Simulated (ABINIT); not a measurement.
ABINIT run on a (001) slab of LiCl (cut from a parent of space group no. 225; 4 atoms in the cell): self-consistent single point.

Method of the run: PBEsol, norm-conserving pseudopotentials (PseudoDojo nc-sr-04 PBEsol standard) (plane waves; ABINIT).

The change in words: vacuum of 7 angstrom (first run: 14 Å). Reference geometry:
```xyz
4
Lattice="3.6454 0.0000 0.0000 -3.6454 3.6454 0.0000 0.0000 0.0000 16.5777" Properties=species:S:1:pos:R:3 pbc="T T T"
Cl    -1.8227     1.8227     9.5777
Cl     0.0000     0.0000     7.0000
Li     0.0000     0.0000     9.5777
Li    -1.8227     1.8227     7.0000
```

Reference input (self-consistent single point, DFT, PBEsol, plane waves, norm-conserving pseudopotentials (PseudoDojo nc-sr-04 PBEsol standard)): pseudos = [Cl.upf, Li.upf]; ecut = 37 Ha; occopt = 3; tsmear = 0.05 eV; ngkpt = 4 4 1; nshiftk = 1; shiftk = 0 0 0; potentials = PseudoDojo nc-sr-04 PBEsol standard; nband = 15; kptopt = 1; nstep = 50; toldfe = 1e-09 Ha. This run's input differs from it in these lines:

```diff
@@ -3,3 +3,3 @@
 pseudos "Cl.upf, Li.upf"
-acell 6.8888680859 9.7423306765 31.3272995481
+acell 6.8888680859 9.7423306765 18.0992280141
 rprim
@@ -13,6 +13,6 @@
 xcart
-        -3.4444340430    3.4444340430   18.0992220047
-         0.0000000000    0.0000000000   13.2280775434
-         0.0000000000    0.0000000000   18.0992220047
-        -3.4444340430    3.4444340430   13.2280775434
+        -3.4444340430    3.4444340430   11.4851909225
+         0.0000000000    0.0000000000    6.6140370916
+         0.0000000000    0.0000000000   11.4851909225
+        -3.4444340430    3.4444340430    6.6140370916
 ecut 37
```

The program printed (abridged):

```
--- !BeginCycle
solver: {iscf: 7, nstep: 50, nline: 4, wfoptalg: 0, }
tolerances: {toldfe: 1.00E-09, }
...

     iter   Etot(hartree)      deltaE(h)  residm     vres2
 ETOT  1  -47.228639740485    -4.723E+01 6.029E-02 1.294E+03
 ETOT  2  -47.277921366998    -4.928E-02 1.578E-03 3.005E+02
 ETOT  3  -47.280250824207    -2.329E-03 2.425E-04 1.983E+02
 ETOT  4  -47.281090278041    -8.395E-04 2.305E-04 6.476E+01
 ETOT  5  -47.281202828924    -1.126E-04 2.370E-04 3.987E+01
   [... 3 lines left out ...]
 ETOT  9  -47.281375270883    -5.160E-08 3.735E-04 9.883E-04
 ETOT 10  -47.281375294054    -2.317E-08 1.725E-04 1.991E-05
 ETOT 11  -47.281375294113    -5.958E-11 6.214E-05 1.795E-06
 ETOT 12  -47.281375294129    -1.564E-11 5.960E-05 3.221E-07
 At SCF step   12, etot is converged :
  for the second time, diff in etot=  1.564E-11 < toldfe=  1.000E-09

 Cartesian components of stress tensor (hartree/bohr^3)
  sigma(1 1)=  7.66681787E-05  sigma(3 2)=  0.00000000E+00
  sigma(2 2)=  7.66681787E-05  sigma(3 1)=  0.00000000E+00
  sigma(3 3)=  2.50002181E-05  sigma(2 1)=  1.49058383E-14

 ----iterations are completed or convergence reached----

 reduced coordinates (array xred) for    4 atoms
       0.000000000000      0.499999999998      0.634568000003
       0.000000000000     -0.000000000002      0.365431999997
       0.000000000000     -0.000000000002      0.634568000003
       0.000000000000      0.499999999998      0.365431999997
 cartesian forces (eV/Angstrom) at end:
    1     -0.00000000000000    -0.00000000000000     0.15003240096228
   [... lines left out ...]
 Fermi (or HOMO) energy (hartree) =   0.00477   Average Vxc (hartree)=  -0.20871
 Fermi (or HOMO) energy (eV) =   0.12990   Average Vxc (eV)=  -5.67930
   [... lines left out ...]
total_energy        : -4.72813752941290E+01
total_energy_eV     : -1.28659165255727E+03
band_energy         : -1.08125639893581E+01
...

-Cartesian components of stress tensor (GPa)         [Pressure= -1.7489E+00 GPa]
- sigma(1 1)=  2.25565531E+00  sigma(3 2)=  0.00000000E+00
- sigma(2 2)=  2.25565531E+00  sigma(3 1)=  0.00000000E+00
- sigma(3 3)=  7.35531687E-01  sigma(2 1)=  4.38544831E-10

 Calculation completed.
```

The run converged in 12 iterations. Against the reference run the free energy is nearly the same (within 1 meV/atom), the largest force stays at 0.371 eV/Å and the gap on the mesh goes from 5.437 to 5.158 eV.

The starting cell has typed, rounded lattice constants, without a prior relaxation at this level. The slab is cut from that crystal, and its faces are unrelaxed. Its lattice was rescaled by up to half a per cent. Spin polarisation is off, though cut faces can carry moments; a gap of a slab can lie between surface states.

Cost on one core of a shared machine: roughly 40 s.
